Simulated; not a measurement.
Worked example: self-consistent single point of ZnO (P6_3mc, 4 atoms in the cell) in the unnamed code.

Method: PBE0, default PAW files made with PBE (plane waves; the unnamed code).

```yaml
crystal:
  lattice:
    - [3.23735, 0.00000, 0.00000]
    - [-1.61868, 2.80363, 0.00000]
    - [0.00000, 0.00000, 5.22206]
  atoms:
    - { symbol: Zn, position: [0.66667, 0.33333, 0.50059] }
    - { symbol: Zn, position: [0.33333, 0.66667, 0.00059] }
    - { symbol: O, position: [0.66667, 0.33333, 0.87972] }
    - { symbol: O, position: [0.33333, 0.66667, 0.37972] }
```

Reference input (self-consistent single point, DFT, PBE0, plane waves, default PAW files made with PBE): basis.ecutwfc = 30.9 Ry; kpoints.mp_grid.grid = 7 7 3; hamiltonian.xc = pbe0; hamiltonian.pseudopotentials = {kind: paw} (the program's default PAW files); scf.occupations.method = fixed. This run's input differs from it in these lines:

Unnamed-code input:
```diff
@@ -12,3 +12,3 @@
 basis:
-  ecutwfc: 30.9 Ry
+  ecutwfc: 18.4 Ry
 kpoints:
```

Output (repeated stretches shortened):

```
   [... inner SCF lines left out ...]
SCF 1 stopped early in 6 iterations: F = -7768.189558 eV  dr2 = 3.99e-6
Functional: x = 0.75 pbe(κ = 0.804, μ = 0.2195149727645171) + 0.25 exact, c = pbe(β = 0.06672455060314922)
Exchange kernel: α = 0.2500, full range, Wigner–Seitz truncation, v(0) = 12449.2029 eV·Å³, q-mesh 7×7×3, nearest image of the exchange supercell L = 15.67 Å, …
SCF 2 stopped early in 6 iterations: F = -7768.569058 eV  dr2 = 6.87e-6
hybrid outer 1: dexx = +2.912e-2 eV, tail = 1.03e-4 eV
Exchange kernel: α = 0.2500, full range, Wigner–Seitz truncation, v(0) = 12449.2029 eV·Å³, q-mesh 7×7×3, nearest image of the exchange supercell L = 15.67 Å, …
SCF 3 converged in 6 iterations: F = -7768.569059 eV  dr2 = 1.04e-10
hybrid outer 2: dexx = +2.092e-6 eV, tail = 6.29e-8 eV, Δε = 6.28e-3 eV (about 1.81e-4 eV left of the loop's levels), ΔF = 4.49e-4 eV/Å (tail 1.83e-4)
hybrid SCF converged: 2 outer / 12 inner (+6 warm-up), last move |dexx| = 2.09e-6 eV, tail = 6.29e-8 eV
Stability not checked (fock_operator)
Free energy (F): -7768.569060 eV
Frozen-core exchange: fock
Internal energy: -7768.569060 eV  (E = F + TS)
E sigma→0 (E₀):  -7768.569060 eV
Fermi energy:    5.713889 eV
--- Forces (eV/Å), atoms counted from 1 ---
  atom   1  Zn     0.00000000     0.00000000    -0.02346582
  atom   2  Zn    -0.00000000    -0.00000000    -0.02346582
  atom   3  O      0.00000000    -0.00000000     0.02351410
  atom   4  O      0.00000000     0.00000000     0.02351410
--- Stress (GPa, compression-positive) ---
        6.980879       0.000000       0.000000
        0.000000       6.980879      -0.000000
        0.000000       0.000000       5.183317
  P = ⅓ Tr σ = 6.3817 GPa (63.817 kbar)
  The stress holds the Pulay correction. Without it, at fixed plane waves, as pw.x and ABINIT print it: P = -94.4182 GPa
```

The run converged, with 18 iterations in all over 3 SCF loops. Against the reference run the free energy rises by 1.29 eV/atom, the pressure goes from 0.93 to 6.38 GPa, the largest force goes from 0.014 to 0.024 eV/Å and the gap on the mesh goes from 3.207 to 2.978 eV.

The starting cell comes from a database of computed structures (which also holds hypothetical and non-ambient phases and stackings), without a prior relaxation at this level. The unnamed code's pressure includes its estimate of the finite-basis (Pulay) stress. Without the estimate this run gives -94.42 GPa. The cutoff lies below the one recommended for these files.
